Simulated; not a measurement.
# LiOsO₃ (space group R3c, No. 161)

```cif
data_Li2O6Os2
_chemical_formula_sum 'Li2 Os2 O6'
_space_group_name_H-M_alt 'P 1'
_space_group_IT_number 1
_cell_length_a 5.27715
_cell_length_b 5.27715
_cell_length_c 5.27715
_cell_angle_alpha 56.921
_cell_angle_beta 56.921
_cell_angle_gamma 56.921
loop_
_space_group_symop_operation_xyz
  'x, y, z'
loop_
_atom_site_label
_atom_site_type_symbol
_atom_site_fract_x
_atom_site_fract_y
_atom_site_fract_z
_atom_site_occupancy
Li1 Li 0.71501 0.71501 0.71501 1
Li2 Li 0.21501 0.21501 0.21501 1
Os1 Os 0.50002 0.50002 0.50002 1
Os2 Os 0.00002 0.00002 0.00002 1
O1 O 0.38073 0.12075 0.75566 1
O2 O 0.75566 0.38073 0.12075 1
O3 O 0.12075 0.75566 0.38073 1
O4 O 0.25566 0.62075 0.88073 1
O5 O 0.88073 0.25566 0.62075 1
O6 O 0.62075 0.88073 0.25566 1
```

All numbers come from PBEsol (PAW; 420 eV plane waves; scalar-relativistic without spin-orbit coupling). Γ-centred 11×11×11 mesh, Fermi–Dirac width 0.05 eV.

| Quantity | Value |
|---|---|
| Volume per atom | 9.65 Å³ |
| Density | 8.43 g/cm³ |
| Band gap | zero |
| Total energy | -2627.198 eV/atom (σ→0; compares only within this code and set-up) |

No symmetry-breaking start was tried, so stability is untested. The seeded moments were lost for the base. No Hubbard U is applied, and the spin state is the run's own (LiOsO3 without spin polarisation); the real compound is a polar metal at low temperature, with no magnetic order observed.
